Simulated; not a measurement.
Terminations of the (111) surface of fcc Rh, measured from the surface 'clean 1x1'. Atoms come from or go to: Ga: alpha gallium, Nb: bcc Nb, Os: hcp Os, Pd: fcc Pd, Re: hcp Re, Rh: fcc Rh, Zn: hcp Zn. ΔE is the energy of forming the row's surface from that one (negative: more stable at these reservoirs); the vacuum level's shift is aligned on the shared bottom. No zero-point or thermal terms. These are constructed structures in small cells; real faces may alloy, dewet or reconstruct in larger ones, and not all known structures of the face are among them. Slabs of about 11 Å, Fermi-Dirac smearing of 0.1 eV. Bottom of the slabs: a bare face, its two planes held. Relaxed from the named starts with such symmetry as they have, on meshes of like density; energies extrapolated to zero smearing; spin only where a row says so; no spin-orbit coupling, no U. Brackets mark spin-polarised runs, whose order is one that fits the cell. A dash marks a value that is undefined for that row (no clear gap, or no work function of a gapped slab) or was not read reliably on its mesh.

All values below come from PBE (plane waves to 420 eV, PAW).

```csv
surface,atoms added per 1x1,ΔE per 1x1 (eV),shift of the vacuum level (eV),work function (eV)
one row in 4 of the top plane missing,-0.25 Rh,0.22,-0.37,4.78
a pseudomorphic layer of Nb in the other hollow,+1 Nb,…,-0.13,5.02
"(√3x√3)R30° surface alloy, Zn on one Rh site of the top plane","-0.333 Rh, +0.333 Zn",-0.34,-0.25,4.90
a pseudomorphic layer of Pd in the host's stacking,+1 Pd,…,-0.08,5.08
a layer of Os in place of the second plane,"+1 Os, -1 Rh",…,-0.38,4.75
a pseudomorphic layer of Re in the host's stacking,+1 Re,…,0.28,5.44
a pseudomorphic layer of Ga in the host's stacking,+1 Ga,-0.76,-0.70,4.45
```

Task: Complete the blanks.

Result: 
- a pseudomorphic layer of Nb in the other hollow, ΔE per 1x1 (eV): 0.11
- a pseudomorphic layer of Pd in the host's stacking, ΔE per 1x1 (eV): -0.25
- a layer of Os in place of the second plane, ΔE per 1x1 (eV): 0.02
- a pseudomorphic layer of Re in the host's stacking, ΔE per 1x1 (eV): 0.26
